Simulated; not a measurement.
Step 2 of the relaxation of Ti vacancy + Al on the Ti site in hcp Ti, charge 0: positions (Å) and forces (eV/Å). Method: PBE, PAW (plane waves to 420 eV). 4×4×4 shifted k-points, no spin polarisation. The relaxation began from host sites. No random moves were made, so the site's symmetry is held.

```
47
Lattice="8.8159 0.0000 0.0000 0.0000 10.1797 0.0000 0.0000 0.0000 9.3031" Properties=species:S:1:pos:R:3:forces:R:3 pbc="T T T"
Ti     0.0180     3.3817     3.4866    0.0511   -0.0512   -0.0084
Ti     1.4470     0.7928     3.5156   -0.0025    0.0817   -0.1009
Al     1.5377     4.1710     1.1629   -0.2861    0.3245    0.0000
Ti    -0.0130     1.6961     5.8144   -0.0187    0.0342    0.0000
Ti     0.0180     3.3817     8.1422    0.0511   -0.0512    0.0084
Ti     1.4470     0.7928     8.1132   -0.0025    0.0817    0.1009
Ti     1.4331     4.2166     5.8144    0.0135    0.0118    0.0000
Ti     0.0134     6.6703     1.1629    0.0039    0.1835    0.0000
Ti    -0.0024     8.4267     3.5091    0.0326    0.0727   -0.1168
Ti     1.4704     5.8402     3.4620   -0.0302    0.2949    0.0958
Ti     1.3816     9.2746     1.1629    0.4411    0.0225    0.0000
Ti     0.0157     6.7626     5.8144   -0.0104   -0.0023    0.0000
Ti    -0.0024     8.4267     8.1197    0.0326    0.0727    0.1168
Ti     1.4704     5.8402     8.1668   -0.0302    0.2949   -0.0958
Ti     1.4640     9.3370     5.8144    0.0825   -0.0690    0.0000
Ti     2.8431     1.7959     1.1629    0.1838   -0.4779    0.0000
Ti     2.9253     3.4390     3.5175    0.0316   -0.1415   -0.1228
Ti     4.3869     0.8926     3.4515    0.0283   -0.0463    0.1329
Ti     4.3759     4.2882     1.1629    0.2211   -0.0920    0.0000
Ti     2.9088     1.6984     5.8144    0.1462   -0.0519    0.0000
Ti     2.9253     3.4390     8.1113    0.0316   -0.1415    0.1228
Ti     4.3869     0.8926     8.1773    0.0283   -0.0463   -0.1329
Ti     4.4050     4.2510     5.8144    0.1088    0.0898    0.0000
Ti     2.9630     6.7323     1.1629   -0.0192    0.1791    0.0000
Ti     2.9224     8.4732     3.4686   -0.0075    0.0154    0.0224
Ti     4.4417     5.9988     3.5198   -0.0987   -0.0765   -0.0882
Ti     4.4049     9.3827     1.1629    0.0196   -0.0241    0.0000
Ti     2.9173     6.7787     5.8144   -0.0349    0.0174    0.0000
Ti     2.9224     8.4732     8.1602   -0.0075    0.0154   -0.0224
Ti     4.4417     5.9988     8.1090   -0.0987   -0.0765    0.0882
Ti     4.3908     9.3397     5.8144   -0.0327   -0.0402    0.0000
Ti     5.8757     1.8198     1.1629   -0.1383   -0.4311    0.0000
Ti     5.8864     3.4137     3.5084   -0.0104   -0.0389   -0.0345
Ti     7.3736     0.8796     3.4619   -0.0446   -0.0302   -0.0341
Ti     7.3567     4.1763     1.1629   -0.0763    0.2887    0.0000
Ti     5.8931     1.6818     5.8144   -0.1171   -0.1000    0.0000
Ti     5.8864     3.4137     8.1205   -0.0104   -0.0389    0.0345
Ti     7.3736     0.8796     8.1670   -0.0446   -0.0302    0.0341
Ti     7.3869     4.2133     5.8144   -0.1164    0.0618    0.0000
Ti     5.9117     6.8116     1.1629   -0.0925   -0.0489    0.0000
Ti     5.8934     8.5381     3.4801   -0.0443   -0.0044   -0.0105
Ti     7.3098     5.9290     3.5140    0.1601   -0.0109   -0.0860
Ti     7.4534     9.3227     1.1629   -0.4048   -0.0571    0.0000
Ti     5.8931     6.8168     5.8144    0.0173    0.0811    0.0000
Ti     5.8934     8.5381     8.1487   -0.0443   -0.0044    0.0105
Ti     7.3098     5.9290     8.1148    0.1601   -0.0109    0.0860
Ti     7.3619     9.3691     5.8144   -0.0217   -0.0291    0.0000
```

The cell's energy here lies 0.13 eV above the relaxed end, reached after 4 steps.
